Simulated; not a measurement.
The parent structure is SrCl$_{2}$ in the fluorite structure (space group Fm-3m, No. 225).

```xyz
3
Lattice="0.0000 3.5205 3.5205 3.5205 0.0000 3.5205 3.5205 3.5205 0.0000" Properties=species:S:1:pos:R:3 pbc="T T T"
Sr     0.0000     0.0000     0.0000
Cl     1.7603     1.7603     1.7603
Cl     5.2808     5.2808     5.2808
```

Cartesian axes are those of the cell as printed.

All numbers come from PBE (PAW; 420 eV plane waves; without spin-orbit coupling).

Before the change:

| Quantity | Result |
|---|---|
| Shortest interatomic distance | 304.9 pm |
| Electron mass | 0.38 mₑ (at Γ) |

Now apply this change: the cell is stretched by 0.50 % along z with no lateral relaxation, atoms relaxed at fixed cell.

Task: How does this affect the shortest interatomic distance and electron mass?

Result: The shortest interatomic distance goes up by 0.5 pm (304.9 pm → 305.4 pm); the electron mass changes from 0.38 mₑ (at Γ) to 0.39 mₑ (at Γ).

The levels and masses belong to the bands next to the band gap. The cells carry an imposed strain or load. Masses are band curvatures over ±0.01 Å⁻¹ around the edge. Whether these cells are dynamically stable was not tested.
